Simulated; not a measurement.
A bare wurtzite GaN nanowire along [0001], 48 atoms a period, relaxed period 5.293 Å, atoms relaxed at each strain.

| strain | energy (meV a period) | axial force (nN) |
|---|---|---|
| -0.015 | +106.1 | -4.25 |
| +0.015 | +109.1 | +4.33 |

All values below come from PBE (plane waves to 420 eV, PAW). Mesh 1×1×6. No spin polarisation, so a magnetic state wasn't tested. One-dimensional cell, images about 11 Å apart. An idealised model, cut from the bulk lattice. Symmetry and one short period hold its shape; lower forms weren't sought. Buckling under compression is shut out by symmetry and the short period. Energies are free energies at a Fermi–Dirac width of 0.02 eV, from the unstrained cell.

Largest distance between nuclei across the axis 9.9 Å.

Problem. Work out the axial stiffness dF/dε in two ways, and what it means for a modulus.

Solution. From the forces: (+4.33 − (-4.25))/0.030 = 286 nN. From the energies: (E₊ + E₋)/(ε² c) = 0.2152 eV/(0.015² × 5.293 Å) = 180.7 eV/Å = 290 nN. The two agree to within 2 %. A modulus needs an area, which is a convention at this size: a disc as wide as the nuclei (9.9 Å) gives 372 GPa, one 2.5 Å wider 237 GPa.
